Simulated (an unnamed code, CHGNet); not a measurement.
**How well does each level of theory give the enthalpy of formation of antifluorite Li2Se?**

Reference value: -1.45 eV/atom (measured, 298 K, not corrected to a static lattice; as tabulated in Zhang et al. (2018), doi:10.1038/s41524-018-0065-z).

Q: What do CHGNet-r²SCAN, LDA, PBE, PBEsol, PBE-D4, rVV10, r²SCAN, HSE06, PBE0 give, and how far is each from the reference?

A: 
```json
[
 {"level (code)": "CHGNet-r²SCAN (CHGNet)", "value (eV/atom)": "-1.423", "difference (eV/atom)": "+0.027"},
 {"level (code)": "LDA (unnamed code)", "value (eV/atom)": "-1.309", "difference (eV/atom)": "+0.141"},
 {"level (code)": "PBE (unnamed code)", "value (eV/atom)": "-1.271", "difference (eV/atom)": "+0.179"},
 {"level (code)": "PBEsol (unnamed code)", "value (eV/atom)": "-1.258", "difference (eV/atom)": "+0.192"},
 {"level (code)": "PBE-D4 (unnamed code)", "value (eV/atom)": "-1.254", "difference (eV/atom)": "+0.196"},
 {"level (code)": "rVV10 (unnamed code)", "value (eV/atom)": "-1.295", "difference (eV/atom)": "+0.155"},
 {"level (code)": "r²SCAN (unnamed code)", "value (eV/atom)": "-1.429", "difference (eV/atom)": "+0.021"},
 {"level (code)": "HSE06 (unnamed code)", "value (eV/atom)": "-1.389", "difference (eV/atom)": "+0.061"},
 {"level (code)": "PBE0 (unnamed code)", "value (eV/atom)": "-1.405", "difference (eV/atom)": "+0.045"}
]
```

Nearest, and too close to rank with a margin of 0.030 eV/atom (twice that across the reference) picked here for doubts on the reference and the settings, and for temperature and zero-point motion: r²SCAN (+0.021 eV/atom), CHGNet-r²SCAN (+0.027 eV/atom), PBE0 (+0.045 eV/atom). Farthest off: PBEsol (+0.192 eV/atom), PBE-D4 (+0.196 eV/atom). Within 0.05 eV/atom: CHGNet-r²SCAN, r²SCAN, PBE0. The lowest first-principles rung that does so: DFT without exact exchange (r²SCAN).

The measured value isn't corrected to a static lattice, so vibrations enter the comparison.  HSE06: hybrids on metals are sensitive to the k mesh and can open a false gap. Each level is taken at its own relaxed cell. The unnamed code's density-functional and Hartree–Fock values are scalar-relativistic unless marked +SOC, with PAW data made under PBE.

Machine-learned potentials (CHGNet-r²SCAN) are trained on DFT data, which may include these solids.

Differences are worked out from the printed values.

The unnamed code is a first-principles code.
